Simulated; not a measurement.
## Effect of uniaxial strain ε_xx = +3.00 % on MoTe2

Start from MoTe2 (space group P6_3/mmc, No. 194; a = 3.4340 Å, c = 13.3294 Å; layered, stacked along the Cartesian z axis). Axes: x lies along a and z along c of the hexagonal cell.

Perturbation: uniaxial strain ε_xx = +3.00 %, all other strain components held at zero; the atoms relax in the strained cell.

Level of theory: PBEsol-D3(BJ) (PAW; 420 eV plane waves; scalar-relativistic without spin-orbit coupling). Γ-centred 11×11×3 mesh, Fermi–Dirac width 0.05 eV.

```tsv
quantity	base	changed	shift
volume per atom	22.69 Å³	23.37 Å³	+0.68 Å³
space group	P6_3/mmc (No. 194)	Cmcm (No. 63)	–
energy relative to the base (free energy F)	0 meV/atom	+9.1 meV/atom	+9.1 meV/atom
band gap	0.33 eV	0.31 eV	-0.02 eV
gap character	–	indirect, k = (0, 0.091, 0) in the run's primitive reciprocal basis → k = (0.182, 0.182, 0) in the run's primitive reciprocal basis	–
largest internal atomic displacement	–	0.020 Å	–
stress (xx, yy, zz, yz, xz, xy; compression positive)	–	(-4.07, -1.03, -0.68, 0.00, 0.00, 0.00) GPa	–
```

Final structure:

```xyz
6
Lattice="3.5370 0.0000 0.0000 -1.7685 2.9739 0.0000 0.0000 0.0000 13.3294" Properties=species:S:1:pos:R:3 pbc="T T T"
Te     1.7685     1.0004     5.1300
Te     0.0000     1.9735    11.7947
Te     0.0000     1.9735     8.1994
Te     1.7685     1.0004     1.5347
Mo     1.7685     0.9977     9.9971
Mo     0.0000     1.9763     3.3324
```

Spin-orbit coupling, missing from the scalar runs, can matter with Te. Stability against distortions was not tested. The base's band edges were found on the line K–Γ, the strained cell's only at points of the 11×11×3 mesh, so the small shift of the gap is not resolved, not even in sign.
